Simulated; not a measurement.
Si (Cmcm, No. 63, 12 atoms in the cell; start mp-1095269; another form than the element's usual one), treated with PBEsol (PAW).

Run with plane-wave cutoff 520 eV, 10×10×4 k mesh (along the axes of the cell as run), Fermi–Dirac smearing 0.01 eV, scalar-relativistic PAW data made under PBE.

Cell (relaxed at this level):

```
Si
1.0
    1.91144    -5.34863     0.00000
    1.91144     5.34863     0.00000
    0.00000     0.00000    12.65372
Si
12
Direct
  0.75704   0.24296   0.44509
  0.24296   0.75704   0.55491
  0.24296   0.75704   0.94509
  0.75704   0.24296   0.05491
  0.42869   0.57131   0.65722
  0.57131   0.42869   0.34278
  0.57131   0.42869   0.15722
  0.42869   0.57131   0.84278
  0.97119   0.02881   0.40937
  0.02881   0.97119   0.59063
  0.02881   0.97119   0.90937
  0.97119   0.02881   0.09063
```

Problem. Predict the band gap, smallest direct gap on the k points sampled and direct gap at Γ.

Solution. 
band gap: 0.40 eV (indirect)
smallest direct gap on the k points sampled: 0.49 eV
direct gap at Γ: 1.05 eV

The computed numbers hold no vibrational or temperature effects.

Cost on a shared machine: roughly 2.9 core-minutes.

A start named mp-… is a Materials Project structure, which need not be a measured phase.
